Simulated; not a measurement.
Take FeS2 (space group Pa-3, No. 205; non-magnetic) as the base.

```
CELL_PARAMETERS angstrom
      5.40285     0.00000     0.00000
      0.00000     5.40285     0.00000
      0.00000     0.00000     5.40285
ATOMIC_POSITIONS crystal
  Fe 0.00000 0.00000 0.00000
  Fe 0.50000 0.50000 0.00000
  Fe 0.00000 0.50000 0.50000
  Fe 0.50000 0.00000 0.50000
  S  0.38500 0.38500 0.38500
  S  0.88500 0.11500 0.61500
  S  0.61500 0.88500 0.11500
  S  0.11500 0.61500 0.88500
  S  0.61500 0.61500 0.61500
  S  0.11500 0.88500 0.38500
  S  0.38500 0.11500 0.88500
  S  0.88500 0.38500 0.11500
```

The values are results of DFT with r2SCAN, PAW potentials and a 500 eV plane-wave cutoff, without spin-orbit coupling, not measurements.

Before the change:

```
Property               Value
-------------------  -------
Lattice parameter a  5.403 Å
```

It is then changed as follows: a hydrostatic pressure of 0.9 GPa.

Q: How does this affect the lattice parameter a?

A: The lattice parameter a decreases by 0.010 Å to 5.393 Å.

Load acts through the strain it causes; cell and atoms are relaxed under it. Stability against distortions was not tested. Seeded moments were not kept for the base. The final runs are not spin-polarised.
